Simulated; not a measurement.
Migration barriers of dopant-vacancy pairs in metallic hosts: PBE bands (plane waves to 420 eV, PAW, climbing-image NEB) beside r2SCAN single points (500 eV) at the PBE geometries. Forward barriers of single hops from the lowest site run, static nuclei, no finite-size correction. The rows are a random draw from the bands that converged and passed our checks of state and shape. Saddle orders were checked for a part of the study's bands only and are not shown. Vacancies start on their lattice site; split forms were not set up. Spin-orbit coupling is left out.

| Defect | Route | Hop (Å), direction in the unit cell | End over start, densest mesh run (eV) | Cell and PBE mesh | r2SCAN k-points | PBE (eV) |
|---|---|---|---|---|---|---|
| Zn-vacancy pair (Zn on Cu, Cu vacant) in fcc Cu, charge 0 | Zn changes places with the vacancy (Zn-vacancy distance between ideal sites 2.57 Å throughout) | 2.46 along (0.00, 0.48, 0.48) | 0.00 | 32 sites, 2×2×2 shifted | same mesh | 0.47 |
| Ag-vacancy pair (Ag on W, W vacant) in bcc W, charge 0 | Ag changes places with the vacancy (Ag-vacancy distance between ideal sites 2.76 Å throughout) | 2.14 along (0.39, 0.39, 0.39) | 0.00 | 36 sites, 2×2×3 shifted | same mesh | 0.56 |
| Zn-vacancy pair (Zn on Mo, Mo vacant) in bcc Mo, charge 0 | Zn changes places with the vacancy (Zn-vacancy distance between ideal sites 2.74 Å throughout) | 2.30 along (0.42, 0.42, 0.42) | 0.00 | 36 sites, 2×2×3 shifted | same mesh | 0.34 |
| Al-vacancy pair (Al on Mo, Mo vacant) in bcc Mo, charge 0 | Al changes places with the vacancy (Al-vacancy distance between ideal sites 2.74 Å throughout) | 2.46 along (0.45, 0.45, 0.45) | 0.00 | 36 sites, 2×2×3 shifted | same mesh | 0.60 |
| V-vacancy pair (V on Al, Al vacant) in fcc Al, charge 0 | V changes places with the vacancy (V-vacancy distance between ideal sites 2.86 Å throughout) | 3.10 along (0.00, 0.54, 0.54) | 0.00 | 32 sites, 3×3×3 shifted | same mesh | 1.63 |
| Ir-vacancy pair (Ir on W, W vacant) in bcc W, charge 0 | Ir changes places with the vacancy (Ir-vacancy distance between ideal sites 2.76 Å throughout) | 2.69 along (0.49, 0.49, 0.48) | 0.00 | 36 sites, 2×2×3 shifted | same mesh | 1.08 |
| Pd-vacancy pair (Pd on Al, Al vacant) in fcc Al, charge 0 | Pd changes places with the vacancy (Pd-vacancy distance between ideal sites 2.86 Å throughout) | 3.07 along (0.00, 0.54, 0.54) | 0.00 | 32 sites, 3×3×3 shifted | same mesh | 0.77 |
| Rh-vacancy pair (Rh on Cu, Cu vacant) in fcc Cu, charge 0 | Rh changes places with the vacancy (Rh-vacancy distance between ideal sites 2.57 Å throughout) | 2.44 along (0.00, 0.48, 0.48) | 0.00 | 32 sites, 2×2×2 shifted | same mesh | 0.88 |

Q: What does r2SCAN give for each row, and how does it differ from PBE over these rows?

A: In the order of the rows: 0.47, 0.64, 0.41, 0.74, 1.78, 1.29, 0.83, 0.91 eV. Against PBE it lies higher in 7 of 8 rows and lower in 0 (counting differences of about 0.03 eV or more). The mean difference is +0.09 eV (median +0.07) and the mean size 0.09 eV; the largest, +0.21 eV, is in row 6.
